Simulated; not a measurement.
The parent structure is SnTe in the rock salt structure (space group Fm-3m, No. 225; a = 6.409 Å). Axes: x, y, z lie along the cube axes.

(Cell as relaxed with PBE.)

Levels (PAW, earlier PAW set): PBE (420 eV, without spin-orbit coupling); r2SCAN (500 eV, no spin-orbit coupling).

Each level relaxes its own structure.

```
base                      PBE    r2SCAN
-------------------  --------  --------
volume per atom      32.91 Å³  32.33 Å³
lattice parameter a   6.409 Å   6.371 Å
band gap              0.05 eV   0.13 eV
```

Now apply this change: uniaxial stress, 5 GPa tension along x; all other stress components relax to zero.

```tsv
quantity	PBE	r2SCAN
shortest interatomic distance	3.196 Å	___
energy relative to the base (free energy F)	+41 meV/atom	___
```

Task: Given the PBE results, estimate those of r2SCAN.

Result: 
- shortest interatomic distance, r2SCAN: 3.180 Å
- energy relative to the base (free energy F), r2SCAN: +33 meV/atom

PBE's shortest interatomic distance lies 0.0165 Å above r2SCAN's (0.5 %); PBE's energy relative to the base lies 8.1 meV/atom above r2SCAN's. Neither level is exact; r2SCAN is the comparison here, not a measurement.

With Te present, leaving out spin-orbit coupling can change the band edges. Load acts through the strain it causes; cell and atoms are relaxed under it. Stability under load was not tested beyond the relaxation. All final runs are without spin polarisation. Gaps under 0.05 eV, about the width of the smearing, are given as zero. The zero or small gap of SnTe can change with the level of theory.
